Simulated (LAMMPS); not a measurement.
Crystal growth and melting at the (111) interface of HgS (zinc blende) with its melt.

Level of theory: classical MD, pair style sw, file CdTeZnSeHgS0.sw; code LAMMPS.

| T (K) | speed | direction |
|---|---|---|
| 770 | 2.4 ± 0.1 m/s | the crystal grows |
| 880 | 3.3 ± 0.1 m/s | the crystal grows |
| 990 | 3.0 ± 0.1 m/s | the crystal grows |

Caution: at ambient pressure real HgS sublimes or decomposes before or as it melts, so this liquid is the model's.

Caution: in nature this polymorph isn't the stable one over the whole range of temperature at this pressure, and short runs keep a crystal in its starting form.

Errors shown are sampling errors alone.
